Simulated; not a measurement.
## Ligand and proton exchange on Si surfaces

Thin periodic slabs, each step in the surface cell of its own model. Level of theory: PBE-D3(BJ) (plane waves to 420 eV, PAW). Each barrier is the saddle point's height over the relaxed start (climbing-image NEB, finished by a saddle search where needed); no vibrational corrections are included. Cells are small and meshes coarse, so shifts of a tenth of an eV or more with better settings are possible. Spin is allowed only where an open shell was expected (on metallic slabs mostly not); no spin-orbit coupling or Hubbard U; saddle order mostly unchecked; each end was relaxed from one prepared geometry.

| step | adsorption (eV) | reaction energy (eV) | barrier (eV) |
|---|---|---|---|
| Si(100)-2x1:H with two OH: the surface fragment of TMA exchanges a second ligand with a neighbouring O-H group, starting from the surface left by an earlier step (TMA exchanges a ligand with a surface O-H group and alkane forms), after CH4 has left | - | -0.84 | 0.48 |
| Si(100)-2x1:H with two OH: the surface fragment of DMZ exchanges a second ligand with a neighbouring O-H group, starting from the surface left by an earlier step (DMZ exchanges a ligand with a surface O-H group and alkane forms), after CH4 has left | - | -0.22 | 1.16 |
| Si(100)-2x1:H with two OH: the surface fragment of TMI exchanges a second ligand with a neighbouring O-H group, starting from the surface left by an earlier step (TMI exchanges a ligand with a surface O-H group and alkane forms), after CH4 has left | - | -0.14 | 0.98 |
| Si(111):H with two OH: H2O attacks the fragment of TMG (twice exchanged) and alkane forms, starting from the surface left by an earlier step (the surface fragment of TMG exchanges a second ligand with a neighbouring O-H group), after CH4 has left | -0.76 | 0.22 | … |

Q: What belongs in the gaps?

A: 
- Si(111):H with two OH: H2O attacks the fragment of TMG (twice exchanged) and alkane forms, starting from the surface left by an earlier step (the surface fragment of TMG exchanges a second ligand with a neighbouring O-H group), after CH4 has left, barrier (eV): 1.45

Here TMA is trimethylaluminium monomer, Al(CH3)3; TMG is trimethylgallium; TMI is trimethylindium; DMZ is dimethylzinc.
